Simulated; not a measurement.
# Ti: response to strain

Base system: Ti in the hcp (Mg type) structure (space group P6_3/mmc, No. 194; a = 2.8644 Å, c = 4.5373 Å; relaxed with 0.1 eV smearing). Axes: x lies along a and z along c of the hexagonal cell.

Strains are applied to the cell and any free atomic positions relax; under biaxial strain the out-of-plane vector relaxes too.

Method: plane-wave PAW DFT at the LDA level (unnamed code 420 eV), without spin-orbit coupling.

| biaxial strain, plane normal [001], relaxed out of plane (%) | out-of-plane strain (%) |
|---|---|
| 0 | 0.00 |
| 0.5 | -0.44 |
| 1 | -0.88 |
| 1.5 | -1.32 |
| 2 | -1.76 |
| 2.5 | ? |
| 3 | -2.64 |

Task: Fit ε⊥ = −νε + γε² (strains in %) to the rows shown and predict the withheld row.

Result: Least squares on the printed values gives ν = 0.88 (the biaxial Poisson response) and γ = 0.000; this predicts -2.20 %, and the run gives -2.20 %, in agreement.

Stability against distortions was not tested. All final runs are without spin polarisation.
